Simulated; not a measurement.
The parent structure is the 10-atom primitive cell of LiTaO3 (space group R3c, No. 161) at its relaxed geometry.

```xyz
10
Lattice="5.1918 0.0000 0.0000 -2.5959 4.4962 0.0000 0.0000 -2.9975 4.6407" Properties=species:S:1:pos:R:3 pbc="T T T"
Li     2.5959     1.4987     0.5429
Li     0.0000     0.0000     2.8633
Ta     2.5959     1.4987     4.4704
Ta     0.0000     2.9975     2.1501
O      1.9637    -0.0417     3.5096
O      4.1739    -1.6797     3.5096
O     -0.9457     1.7214     3.5096
O      3.6138    -0.1810     1.1893
O      0.6322     1.4571     1.1893
O     -1.6502     3.2202     1.1893
```

Computed with PBE, PAW, 420 eV (without spin-orbit coupling).

One neutral defect a cell, atoms relaxed at fixed cell.

One change was made to it. Results:

The pressure goes from zero to 0.4 GPa; the largest displacement of a host atom from its site in the perfect cell comes out as 0.14 Å.

**Question.** Name the change that was made.
A) Ta on a Li site (antisite)
B) O vacancy
C) H interstitial (started 1.78 Å from the nearest host atom), symmetric start

**Answer.** B, O vacancy. For comparison, the pressure in the other runs: Ta on a Li site (antisite) gives 9.0 GPa; H interstitial (started 1.78 Å from the nearest host atom), symmetric start gives 1.7 GPa.

The cell is small, so the values are those of an ordered compound at a high defect concentration; dilute-limit values will differ. Defects with a symmetric start kept the site's symmetry and may sit on a saddle; the others started slightly shaken. Starting moments died away, wholly or in part, for O vacancy and Ta on a Li site (antisite); another magnetic solution may exist.
